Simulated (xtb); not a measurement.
xtb 6.7.1, GFN2-xTB: Cu(hfac)(VTMS) (C=C[Si](C)(C)C.FC(F)(F)C1=CC(=[O]->[Cu][O]1)C(F)(F)F), 33 atoms. The geometry is a generated start, not checked to be a minimum at this level.

```json
{
  "method": "GFN2-xTB",
  "--acc": "1 (default)",
  "--etemp (K)": "300 (default)",
  "detailed input (--input)": "none: ANC optimiser, Lindh (1995) Hessian, microcycle=20, maxdispl=1.0, hlow=0.01 (default)",
  "basis_functions": "105",
  "valence_electrons": "122"
}
```

Charge 0 and multiplicity 1 are set for this test and not shown to be the ground state.

The structure is relaxed from this start with --opt LEVEL for the levels crude, sloppy, loose, lax, normal, tight, vtight, extreme, once each. Up to the end of the extreme run atoms move by at most 0.87 Å along an axis.

Q: Choose the cheapest level whose final energy lies within 5 meV of that of extreme.

A: normal: 40 cycles against 68, ending 0.38 meV above.

| level | cycles | energy above the extreme run (meV) | gradient norm (eV/Å) |
|---|---|---|---|
| crude | 1 | 29 | 0.14 |
| sloppy | 1 | 29 | 0.14 |
| loose | 1 | 29 | 0.14 |
| lax | 2 | 29 | 0.064 |
| normal | 40 | 0.38 | 0.037 |
| tight | 44 | 0.17 | 0.012 |
| vtight | 55 | 0.024 | 0.0024 |
| extreme | 68 | — | 0.0013 |
